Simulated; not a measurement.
P₃N₅ (C2/c, No. 15; cell taken from a computed entry) was calculated with r²SCAN (plane waves, PAW).

Numerical settings: plane-wave cutoff 500 eV, 10×10×6 k mesh (along the axes of the cell as run), Fermi–Dirac smearing 0.05 eV, scalar-relativistic PAW data made under PBE.

Computed at the level's own relaxed cell.

Task: Predict the equilibrium volume per atom and band gap.

Result: 
- equilibrium volume per atom: 12.32 Å³/atom
- band gap: 4.15 eV (on the SCF k mesh)

Measured, for comparison: band gap 5.87 ± 0.2 eV (temperature not stated, not corrected to a static lattice, soft X-ray emission and absorption; as tabulated in Tolhurst et al. (2016), doi:10.1002/chem.201601149). Computed (rounded) less measured: band gap -1.72 eV.

Note: the relaxation could not lower the start's symmetry, so the cell can be a saddle point above a distorted one.

Computing time: very roughly 27 core-minutes.
